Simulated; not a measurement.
polar orthorhombic HfO2 (1 0 0) on alpha cristobalite (0 0 1), 1 Ge on Hf sites at each interface (film strained to the substrate, started from cuts of the bulks and a machine-learned relaxation; slabs Si8O16 and Hf10Ge2O24, which can lie off the formulas)

A periodic stack without vacuum, polar orthorhombic HfO2 (1 0 0) on alpha cristobalite (0 0 1), 1 Ge on Hf sites at each interface (film strained to the substrate, started from cuts of the bulks and a machine-learned relaxation; slabs Si8O16 and Hf10Ge2O24, which can lie off the formulas): substrate slab Si8O16, film Hf10Ge2O24, surface cells [[0, 1], [-1, 0]] and [[0, 1], [-1, 0]], film strained by -0.4 and +0.3 %, outermost planes O/O and Hf/Hf as cut, which need not be the usual terminations and can put a slab off its formula.

The start was prepared with a machine-learned potential, and the result is one local minimum, with the in-plane cell held and forces under 0.04 eV/Å; the film can end far from its bulk form.

Method: PBE (plane waves to 420 eV, PAW). Scalar-relativistic, without spin–orbit coupling; the runs are not spin-polarised; PBE gaps are too small against experiment. Its k-point mesh 5×5×1, Fermi–Dirac width 0.05 eV.

```
Quantity                                                                                   Result
--------------------------------------------------------------------------------  ---------------
interface area                                                                            25.8 Å²
period                                                                                    30.92 Å
heights between the nearest atoms of the two slabs at the two interfaces          1.45 and 1.11 Å
O–Si contacts across the interfaces within 1.22 times the sum of covalent radii    2, mean 1.67 Å
Ge–O contacts across the interfaces within 1.22 times the sum of covalent radii    2, mean 1.80 Å
Ge–Si contacts across the interfaces within 1.22 times the sum of covalent radii   1, mean 2.59 Å
```

```yaml
crystal:
  lattice:
    - [5.07318, 0.00990, 0.32257]
    - [0.00681, 5.07622, -0.28312]
    - [4.19156, -0.56121, 31.32505]
  atoms:
    - { symbol: Si, position: [0.17551, 0.07049, 0.14707] }
    - { symbol: Si, position: [0.93277, 0.60897, 0.03369] }
    - { symbol: Si, position: [0.74508, 0.13196, 0.08944] }
    - { symbol: Si, position: [0.18742, 0.59650, 0.20475] }
    - { symbol: O, position: [0.19020, 0.28853, 0.18677] }
    - { symbol: O, position: [0.42517, 0.10516, 0.10728] }
    - { symbol: O, position: [0.81024, 0.42233, 0.07209] }
    - { symbol: O, position: [0.89847, 0.09765, 0.12928] }
    - { symbol: O, position: [0.26228, 0.59285, 0.02527] }
    - { symbol: O, position: [0.17495, 0.77898, 0.16509] }
    - { symbol: O, position: [0.46102, 0.66617, 0.22234] }
    - { symbol: O, position: [0.83216, 0.91136, 0.04907] }
    - { symbol: Si, position: [0.90990, 0.19575, 0.37945] }
    - { symbol: Si, position: [0.61688, 0.70789, 0.26251] }
    - { symbol: Si, position: [0.47931, 0.23550, 0.32070] }
    - { symbol: Si, position: [0.96617, 0.73339, 0.43434] }
    - { symbol: O, position: [0.96481, 0.43258, 0.41408] }
    - { symbol: O, position: [0.17313, 0.15706, 0.34097] }
    - { symbol: O, position: [0.48567, 0.52105, 0.30052] }
    - { symbol: O, position: [0.65254, 0.26132, 0.35881] }
    - { symbol: O, position: [0.93336, 0.64158, 0.24481] }
    - { symbol: O, position: [0.84334, 0.92560, 0.40404] }
    - { symbol: O, position: [0.26427, 0.85491, 0.44014] }
    - { symbol: O, position: [0.59752, 0.01326, 0.28220] }
    - { symbol: Hf, position: [0.16047, 0.38418, 0.56779] }
    - { symbol: Hf, position: [0.59164, 0.49617, 0.63981] }
    - { symbol: Hf, position: [0.59913, 0.87776, 0.55251] }
    - { symbol: Ge, position: [0.18251, 0.92015, 0.49771] }
    - { symbol: O, position: [0.92877, 0.25853, 0.62692] }
    - { symbol: O, position: [0.43002, 0.17560, 0.59992] }
    - { symbol: O, position: [0.42073, 0.14774, 0.51618] }
    - { symbol: O, position: [0.93207, 0.11159, 0.53873] }
    - { symbol: O, position: [0.31013, 0.66270, 0.52517] }
    - { symbol: O, position: [0.84042, 0.74584, 0.48701] }
    - { symbol: O, position: [0.81114, 0.61119, 0.57826] }
    - { symbol: O, position: [0.31544, 0.69211, 0.60934] }
    - { symbol: Hf, position: [0.11743, 0.46104, 0.74141] }
    - { symbol: Hf, position: [0.54753, 0.57452, 0.81381] }
    - { symbol: Hf, position: [0.56852, 0.95442, 0.72717] }
    - { symbol: Hf, position: [0.13819, 0.00304, 0.65465] }
    - { symbol: O, position: [0.88888, 0.34292, 0.80231] }
    - { symbol: O, position: [0.38737, 0.26189, 0.77273] }
    - { symbol: O, position: [0.40765, 0.23356, 0.68616] }
    - { symbol: O, position: [0.90858, 0.17758, 0.71463] }
    - { symbol: O, position: [0.29875, 0.72618, 0.69572] }
    - { symbol: O, position: [0.79798, 0.77977, 0.66681] }
    - { symbol: O, position: [0.77715, 0.69505, 0.75405] }
    - { symbol: O, position: [0.27774, 0.77837, 0.78240] }
    - { symbol: Hf, position: [0.08611, 0.54772, 0.91501] }
    - { symbol: Ge, position: [0.48761, 0.62435, 0.97426] }
    - { symbol: Hf, position: [0.52414, 0.03178, 0.90145] }
    - { symbol: Hf, position: [0.09332, 0.08094, 0.82892] }
    - { symbol: O, position: [0.81046, 0.51481, 0.98941] }
    - { symbol: O, position: [0.36817, 0.34951, 0.94326] }
    - { symbol: O, position: [0.36987, 0.30456, 0.85905] }
    - { symbol: O, position: [0.87731, 0.24287, 0.89221] }
    - { symbol: O, position: [0.25473, 0.79548, 0.86822] }
    - { symbol: O, position: [0.75492, 0.85731, 0.84163] }
    - { symbol: O, position: [0.74096, 0.76944, 0.92953] }
    - { symbol: O, position: [0.26134, 0.84330, 0.95188] }
```
